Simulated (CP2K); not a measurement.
**Several settings converged on a (111) slab of CaF2 (cut from a parent of space group no. 225; 6 atoms in the cell)**

```yaml
crystal:
  lattice:
    - [3.88011, 0.00000, 0.00000]
    - [1.94005, 3.36027, 0.00000]
    - [0.00000, 0.00000, 18.75210]
  atoms:
    - { symbol: Ca, position: [0.00000, 0.00000, 0.41553] }
    - { symbol: Ca, position: [0.33333, 0.33333, 0.58447] }
    - { symbol: F, position: [0.66667, 0.66667, 0.37329] }
    - { symbol: F, position: [0.33333, 0.33333, 0.45776] }
    - { symbol: F, position: [0.00000, 0.00000, 0.54224] }
    - { symbol: F, position: [0.66667, 0.66667, 0.62671] }
```

Base method: PBE, GPW, DZVP-MOLOPT-SR-GTH basis, GTH-PBE potentials (GTH_POTENTIALS) (CP2K).

Base settings: CUTOFF = 550 Ry; REL_CUTOFF = 50 Ry; SMEAR/METHOD = FERMI_DIRAC; ELECTRONIC_TEMPERATURE = 232.09 K; KPOINTS/SCHEME = MONKHORST-PACK 3 3 1; XC_FUNCTIONAL = PBE; Ca/BASIS_SET = DZVP-MOLOPT-SR-GTH-q10; Ca/POTENTIAL = GTH-PBE-q10; F/BASIS_SET = DZVP-MOLOPT-SR-GTH-q7; F/POTENTIAL = GTH-PBE-q7.

Core times come from one kind of shared machine, to one figure; runs under 30 s give none.

**The vacuum**

The mesh stays at the base's, so the ladder's end is converged at best in this setting alone.

Only quantities that move along the ladder and can be compared are tabulated; forces are left out, as grid noise moves with the cell (it also scatters the free energies by about 1 meV/atom, so their ups and downs from 4 Å on are no effect of the vacuum); the gap is left out on so coarse a mesh.

```csv
vacuum between outermost atoms (Å),free energy less the last step's (meV/atom),core time / last (rough)
3.0,9.35,–
4.0,0.14,0.2
5.0,-0.76,0.3
6.0,0.04,0.3
7.0,-0.16,0.2
8.0,0.05,0.3
10.0,0.11,0.3
12.0,-0.70,0.3
14.0,0.15,0.4
20.0,1.13,0.6
30.0,0.00,1
```

Smallest vacuum between outermost atoms (Å) that holds the free energy within 5 meV/atom of the last step, with all finer ones: 4.0, at about 0.2 of the last step's time; the step before is off by 9.4 meV/atom.

**The k-point mesh**

Moved along: GAMMA_CENTERED.

Only quantities that move along the ladder and can be compared are tabulated.

| KPOINTS/SCHEME | free energy less the last step's (meV/atom) | largest difference of a force vector from the last step's (eV/Å) | gap on the mesh (eV) |
|---|---|---|---|
| MONKHORST-PACK 2 2 1 | 6.29 | 0.026 | 6.704 |
| MONKHORST-PACK 3 3 1 | 0.31 | 0.001 | 6.743 |
| MONKHORST-PACK 4 4 1 | 0.01 | 0.000 | 6.716 |
| MONKHORST-PACK 5 5 1 | 0.00 | 0.000 | 6.716 |
| MONKHORST-PACK 6 6 1 | 0.00 | 0.000 | 6.716 |
| MONKHORST-PACK 7 7 1 | 0.00 | 0.000 | 6.714 |
| MONKHORST-PACK 8 8 1 | 0.00 | 0.000 | 6.716 |
| MONKHORST-PACK 10 10 1 | 0.00 | 0.000 | 6.716 |
| MONKHORST-PACK 11 11 1 | 0.00 | 0.000 | 6.714 |
| MONKHORST-PACK 13 13 1 | 0.00 | 0.000 | 6.715 |
| MONKHORST-PACK 18 18 1 | 0.00 | 0.000 | 6.714 |

Coarsest KPOINTS/SCHEME that holds the free energy within 5 meV/atom of the last step, with all finer ones: MONKHORST-PACK 3 3 1; the step before is off by 6.3 meV/atom.

Coarsest KPOINTS/SCHEME that holds the forces within 0.005 eV/Å of the last step, with all finer ones: MONKHORST-PACK 3 3 1; the step before is off by 0.026 eV/Å.

**The cutoff of the density grid**

The mesh stays at the base's, so the ladder's end is converged at best in this setting alone.

Only quantities that move along the ladder and can be compared are tabulated; the gap is left out on so coarse a mesh.

| CUTOFF | free energy less the last step's (meV/atom) | largest difference of a force vector from the last step's (eV/Å) | core time / last (rough) |
|---|---|---|---|
| 330 Ry | -13.28 | 0.329 | 0.2 |
| 380 Ry | -17.60 | 0.039 | – |
| 470 Ry | -3.20 | 0.301 | 0.3 |
| 550 Ry | -1.40 | 0.209 | 0.3 |
| 660 Ry | -2.08 | 0.173 | 0.3 |
| 820 Ry | -0.40 | 0.140 | 0.6 |
| 1100 Ry | 0.00 | 0.000 | 1 |

Coarsest CUTOFF that holds the free energy within 1 meV/atom of the last step, with all finer ones: 820 Ry; the step before is off by 2.1 meV/atom.

Coarsest CUTOFF that holds the forces within 0.02 eV/Å: not settled: the last two steps still differ by 0.14 eV/Å, over half the tolerance, so the ladder does not show it.

On the base run: the starting cell has typed, rounded lattice constants, without a prior relaxation at this level. The slab is cut from that crystal, and its faces are unrelaxed. Its lattice was rescaled by up to half a per cent. Spin polarisation is off, though cut faces can carry moments; a gap of a slab can lie between surface states. Values carry the incompleteness of an atom-centred basis.

Left out of this page: 1 run of the series unsound by tests on forces, stress, charge or solver warnings.
